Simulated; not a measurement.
The parent structure is WC (space group P-6m2, No. 187; a = 2.899 Å, c = 2.827 Å; relaxed with 0.1 eV smearing). Axes: x lies along a and z along c of the hexagonal cell.

Calculations: PBEsol, no spin-orbit coupling.

Base values:

The pressure comes out as 0.0 GPa and the shortest interatomic distance is 2.191 Å.

Now apply this change: the cell is compressed by 2.00 % along z with no lateral relaxation, atoms relaxed at fixed cell.

**Question.** Predict the new energy relative to the base.

**Answer.** The energy increases by 13 meV/atom.

**Question.** Predict the new pressure.

**Answer.** The pressure (mean of the normal stresses, compression positive) goes from zero to 9.7 GPa.

**Question.** Estimate the effect on the shortest interatomic distance.

**Answer.** The shortest interatomic distance falls by 0.018 Å, from 2.191 Å to 2.173 Å.

The cells carry an imposed strain or load. Stability against distortions was not tested. The final runs are not spin-polarised.
